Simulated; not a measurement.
The density of states at the Fermi level in a series of structures.

Cell A: Co (hcp, P6₃/mmc), 2 atoms in the cell; spin state with PBE: run without spin, k-point mesh 30×30×16 on the run's own vectors.
```yaml
crystal:
  lattice:
    - [2.45818, 0.00000, 0.00000]
    - [-1.22909, 2.12884, 0.00000]
    - [0.00000, 0.00000, 3.96049]
  atoms:
    - { symbol: Co, position: [0.33333, 0.66667, 0.75000] }
    - { symbol: Co, position: [0.66667, 0.33333, 0.25000] }
```

Cell B: Co (hcp, P6₃/mmc), 2 atoms in the cell; spin state with PBE: parallel moments, net moment 3.2 μB a cell, k-point mesh 30×30×16 on the run's own vectors.
```
CELL_PARAMETERS angstrom
      2.49335     0.00000     0.00000
     -1.24668     2.15930     0.00000
      0.00000     0.00000     4.03685
ATOMIC_POSITIONS crystal
  Co 0.33333 0.66667 0.75000
  Co 0.66667 0.33333 0.25000
```

All numbers come from an electronic-structure code, plane waves with PAW, the program's default PAW set, cutoff 420 eV, 500 eV for r2SCAN. The structures are at rest with PBE; other levels are single points on them. Neutral cells; Fermi-Dirac smearing of at most 0.10 eV in the solids, energies taken to zero width. The lattices are those relaxed with PBE, so at other levels the solids can be strained, which adds to the spread. Spin states are those reached from the starting moments, not proven ground states. A dispersion term ran beside these levels; it doesn't touch the electrons. Cell B has a net moment of 3.5 μB with r2SCAN and 3.2 μB with PBE. Both spins, broadened by a Gaussian of 0.2 eV on the run's mesh.

**Question.** Predict the density of states at the Fermi level (states/eV per atom) of each cell with r2SCAN.

**Answer.** 
```json
[
 {"cell": "A", "r2SCAN": "2.7"},
 {"cell": "B", "r2SCAN": "0.82"}
]
```

With r2SCAN the value of A exceeds that of B by 1.88 states/eV per atom.

**Question.** How do the other levels compare?

**Answer.** 
```csv
system,PBE
A,2.7
B,0.91
```

With PBE the value of A exceeds that of B by 1.79 states/eV per atom.
